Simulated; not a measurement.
Take Co₃Mo (space group P6_3/mmc, No. 194; a = 5.0389 Å, c = 4.0299 Å; weakly magnetic (sensitive to the mesh)) as the base.

Calculations: PBEsol, no spin-orbit coupling.

Before the change:

```
Quantity    Value
--------  -------
Pressure  0.0 GPa
Band gap     zero
```

Perturbation: every lattice vector is shortened by 3.53 %; the atoms relax in the strained cell.

How does this affect the energy relative to the base?

The energy goes up by 128 meV/atom.

Predict the new pressure.

The pressure (mean of the normal stresses, compression positive) goes from zero to 40.1 GPa.

What does the calculation give for the band gap after the change?

The band gap remains zero.

Other magnetic orders, which the real material may have, were not ruled out. Whether these cells are dynamically stable was not tested. The base holds a weak moment of about 0.29 μB per Co atom; the compressed cell, started from such moments, ends non-magnetic.
